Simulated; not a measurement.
A calculation on BaS3 (P-42₁m, No. 113) returned lattice constant a 7.208 Å, lattice parameter c 4.465 Å.

Which level of theory produced these numbers?
A. PBE+SOC
B. Hartree–Fock
C. PBEsol
D. PBEsol+SOC

B, Hartree–Fock

The others give: PBEsol 6.792 Å, 4.100 Å; PBEsol+SOC 6.792 Å, 4.100 Å; PBE+SOC 6.957 Å, 4.214 Å.

Unless a cell is named, each level is at its own relaxed cell (Hartree–Fock 29.00, PBE+SOC 25.49, PBEsol 23.64, PBEsol+SOC 23.64 Å³/atom).

The program's density-functional and Hartree–Fock values are scalar-relativistic unless marked +SOC, with PAW data made under PBE.
